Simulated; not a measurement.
**Li, response to strain**

Base system: Li in the bcc (W type) structure (space group Im-3m, No. 229; a = 3.435 Å; relaxed with 0.1 eV smearing). Axes: x, y, z lie along the cube axes.

Strains are applied to the cell and any free atomic positions relax; under biaxial strain the out-of-plane vector relaxes too.

Computed with PBE (plane waves to 420 eV, PAW, scalar-relativistic without spin-orbit coupling).

| biaxial strain, plane normal [111], relaxed out of plane (%) | out-of-plane strain (%) |
|---|---|
| -2.5 | 1.38 |
| -2.08 | 1.12 |
| -1.67 | 0.85 |
| -1.25 | 0.62 |
| -0.83 | ? |
| -0.42 | 0.21 |
| 0 | 0.00 |

### Question
Fit ε⊥ = −νε + γε² (strains in %) to the rows shown and predict the withheld row.

### Answer
Least squares on the printed values gives ν = 0.44 (the biaxial Poisson response) and γ = 0.043 (largest residual 0.02 %); this predicts 0.40 %, and the run gives 0.41 %, in agreement.

No phonon test of stability was made.

The program is a first-principles code.
